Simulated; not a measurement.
**I on the 1x1 (110) surface of bcc Mo, one in a 1x1 cell, started at the site 'hollow Mo-Mo-Mo'**

Calculation: PBE (plane waves to 420 eV, PAW).

Set-up: 5 atoms, 6.5 Å thick at the start under the adsorbate (thin: gaps and levels are the slab's own); mesh 12x12x1; 0.1 eV smearing; dipole correction on; 2 atoms held, the rest relaxed; start symmetry kept, larger cells not searched; no spin, no spin-orbit, no U, no dispersion correction. At the end it is bonded to Mo. In PBE it is, or lies within 0.03 eV of, the lowest of the starts that converged.

The adsorption energy against ½ I2(g) is 1.19 eV and the work function of the top face is 2.89 eV. The change of the work function is -1.70 eV. The change of the step from the bottom to the top vacuum level, against the clean slab comes out as -1.64 eV and the energy released by relaxation comes out as 0.51 eV. The height of the binding atom over the mean of the host atoms within 0.3 Å of the top one is 2.891 Å and the nearest host atom of the binding atom is Mo at 2.89 Å, straight below it. The largest move of a host atom is 0.02 Å. In the relaxation the adsorbate left its starting site by 1.7 Å and ended on top of a Mo atom. The cost comes out as very roughly 2.9 core-minutes.

A negative adsorption energy means that the adsorbate is more stable on the surface than in its reference. Here the iodine atoms form a full layer only 2.74 Å apart, so the energy includes their strong crowding and isn't that of a lone iodine atom on Mo.
